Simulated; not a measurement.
## Response to strain in PtS2

Consider PtS₂ in the CdI2 type structure (space group P-3m1, No. 164; a = 3.5595 Å, c = 4.3825 Å; layered; relaxed with 0.1 eV smearing).

At this level the layers draw much closer together than in real PtS₂ (the relaxation started from c = 5.04 Å), and the relaxed base is a metal, whereas the real crystal is a semiconductor. The responses below are those of this contracted cell.

Strains are applied to the cell and any free atomic positions relax.

Level of theory: PBEsol-D3(BJ), spin-orbit coupling left out.

Notes on the quantities. pressure: mean of the normal stresses, compression positive; energy relative to the base: free energy F.

| variant | largest internal atomic displacement | pressure | energy relative to the base | volume per atom |
|---|---|---|---|---|
| base | – | 0.0 GPa | 0 meV/atom | 16.03 Å³ |
| isotropic strain −3.00 % | 0.072 Å | 12.0 GPa | +48 meV/atom | 14.63 Å³ |
| isotropic strain −2.50 % | 0.060 Å | 9.6 GPa | +33 meV/atom | 14.86 Å³ |
| isotropic strain −2.00 % | 0.048 Å | 7.4 GPa | +21 meV/atom | 15.09 Å³ |
| isotropic strain −1.50 % | 0.036 Å | 5.4 GPa | +11 meV/atom | 15.32 Å³ |
| isotropic strain −1.00 % | 0.024 Å | 3.4 GPa | +5.0 meV/atom | 15.55 Å³ |
| isotropic strain −0.50 % | 0.012 Å | 1.7 GPa | +1.2 meV/atom | 15.79 Å³ |
| isotropic strain +0.50 % | 0.013 Å | -1.5 GPa | +1.2 meV/atom | 16.27 Å³ |
| isotropic strain +1.50 % | 0.038 Å | -4.3 GPa | +10 meV/atom | 16.76 Å³ |
| isotropic strain +3.00 % | 0.078 Å | -7.6 GPa | +39 meV/atom | 17.52 Å³ |

No phonon test of stability was made. The final runs are not spin-polarised.
